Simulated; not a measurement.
Given:

```
CELL_PARAMETERS angstrom
      4.27243     0.00000     0.00000
     -2.13621     3.70003     0.00000
      0.00000     0.00000    10.26889
ATOMIC_POSITIONS crystal
  Te 0.66667 0.33333 0.13329
  Bi 0.33333 0.66667 0.30412
  Te 0.00000 0.00000 0.50000
  Bi 0.66667 0.33333 0.69588
  Te 0.33333 0.66667 0.86671
```

No spin polarisation.

Computed with PBEsol-D3(BJ), no spin-orbit coupling. Γ-centred 9×9×4 mesh, Fermi–Dirac width 0.05 eV.

**Question.** Estimate the band gap.

**Answer.** 0.32 eV.

**Question.** What is the computed gap character (in this cell's own zone, which can be folded)?

**Answer.** Direct at Γ.

Spin-orbit coupling, missing from the scalar runs, can matter with Bi and Te. Stability against distortions was not tested. The cell was made from Bi₂Te₃ in the Bi2Te3 type structure (space group R-3m, No. 166) by this change: the layers are restacked (one layer a cell, next layer not shifted, start P-3m1; a/√3 is a third of the long diagonal of a hexagonal layer's cell, and shifts in brackets are in units of the in-plane vectors) and relaxed.
